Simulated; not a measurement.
**Be2C: energy against volume**

Be2C (antifluorite, Fm-3m, 6.758 Å³/atom at rest, cube axes along x, y and z) under an equal strain ε along all three axes. PBE in a plane-wave DFT program (PAW, default set), 420 eV, 13×13×13 Γ-centred mesh, Fermi-Dirac smearing 0.05 eV; ions are relaxed within the symmetry of each cell.

Here V stands for volume and E for E less E0.

```
volume (Å³/atom)  E less E0 (meV/atom)  pressure (GPa)
----------------  --------------------  --------------
6.168                                ?               ?
6.361                            16.10           13.58
6.459                             8.94            9.90
6.557                             3.92            6.41
6.657                             0.97            3.11
6.758                             0.00           -0.01
6.860                             0.95           -2.95
6.963                             3.74           -5.72
7.067                             8.30           -8.34
7.172                            14.58          -10.81
```

Task: Fit E against V with the third-order Birch-Murnaghan form, a cubic in V^(-2/3), and predict the withheld value at V = 6.168.

Result: With u = V^(-2/3) - 0.280, the rows have u = 0.011284, 0.008330, 0.005450, 0.002584, -0.000239, -0.003019, -0.005757, -0.008454, -0.011111. Least squares gives E = 0.004 + 58.05·u + 122298·u² - 87627·u³. Residuals (row less fit): -0.005, 0.017, -0.019, 0.001, 0.003, 0.004, 0.000, -0.007, 0.003; standard error 0.012 (degrees of freedom: 5). Its minimum lies at u = -0.000237, so V0 = (0.279763)^(-3/2) = 6.758. There d²E/du² = 244700, so B0 = (4/9) × 6.758^(-7/3) × 244700 × 0.160218 = 202 GPa (the last factor turns the table's units into GPa). At the withheld row, u = 0.017329, so E = 0.004 + 58.05 × 0.017329 + 122298 × 0.017329² - 87627 × 0.017329³ = 37.279 meV/atom. The calculation gives 37.15 meV/atom, 0.129 meV/atom below the prediction (0.3 % of the range of E in the table). The row lies outside the fitted rows, so this is an extrapolation. From the scatter of the fitted rows alone, a prediction at this place has a standard error of 0.059 meV/atom, so the miss is 2.2 times that. The fit uses the volumes as rounded in the table, and that rounding, not the Birch-Murnaghan form, accounts for most of the scatter and of the miss.

Other structures, which can take over under pressure, weren't tried. Rows are the converged runs of the series near zero and its far end; series whose fitted rows scatter by over a few per cent of the range, as at a crossing or softening among them, aren't shown in this form.
